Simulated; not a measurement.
Take BaTe in the rock salt structure (space group Fm-3m, No. 225; a = 7.064 Å) as the base. Axes: x, y, z lie along the cube axes.

Calculations: PBE (PAW; 420 eV plane waves; no SOC).

For the base:

The smallest direct gap is 2.01 eV.

One thing is altered: biaxial strain +2.08 %, plane normal [111], relaxed out of plane (Cartesian); in-plane vectors clamped, the third vector and the atoms free.

Predict the new smallest direct gap.

The smallest direct gap falls by 0.025 eV (2.01 eV → 1.98 eV).

Predict the new out-of-plane strain.

The out-of-plane strain amounts to -2.04 %.

Spin-orbit coupling, missing from the scalar runs, can matter with Te. Stability against distortions was not tested.
